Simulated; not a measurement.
Seebeck coefficient (μV/K, mean over directions) of n-type Cs2O (R-3m) against carrier density, the program with PBEsol, rigid bands. Computed gap 0.93 eV; densities at which minority carriers matter at this gap, or further valleys turn the trend, are left out. Conductivity mass 0.38 mₑ (harmonic mean over directions), N_c = 5.9e18 cm⁻³ at 300 K.

| electron density | 300 K | 500 K |
|---|---|---|
| 1e17 cm⁻³ | ___ | -630 |
| 1e18 cm⁻³ | -365 | -433 |
| 3e18 cm⁻³ | -274 | -339 |
| 1e19 cm⁻³ | -179 | -240 |
| 3e19 cm⁻³ | -107 | -157 |
| 1e20 cm⁻³ | -53 | -86 |
| 3e20 cm⁻³ | -27 | -45 |
| 1e21 cm⁻³ | -13 | ___ |

Q: Complete the blanks.

A: 
- 1e17 cm⁻³, 300 K: -563
- 1e21 cm⁻³, 500 K: -22

Rigid bands with a gap fixed in temperature, one relaxation time for all states, no polarons or phonon drag, and whether or not such doping can be reached. Spin-orbit coupling is left out.

Formula and space group known from diffraction (Crystallography Open Database), not checked to be the room-temperature form: Cs2O (R-3m).
